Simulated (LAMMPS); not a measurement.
System: a melt made from ZnSe (zinc blende) with 75 % of Se sites S, 4096 atoms, at 1850 K and 0 GPa, brought to that temperature within a few picoseconds.

Model: classical MD, pair style sw, file CdTeZnSeHgS0.sw, run in LAMMPS.

### Question
Give the first peak of g(r), S-Zn, the coordination number of Se by Zn, the self-diffusion coefficient of Zn (not corrected for cell size), the coordination number of Zn by Se as this potential yields it.

### Answer
first peak of g(r), S-Zn: 2.47 Å, height 4.8; coordination number of Se by Zn: 4.18 (counted to 3.38 Å); self-diffusion coefficient of Zn (not corrected for cell size): (3.91 ± 0.03) × 10^-5 cm²/s; coordination number of Zn by Se: 1.04 (counted to 3.38 Å).

Caution: a run this short can hold a crystal over, or a liquid under, the potential's own melting point, which these runs don't give. Caution: a real solid solution of ZnS and ZnSe melts over a range of temperatures, and loses its more volatile elements when open.
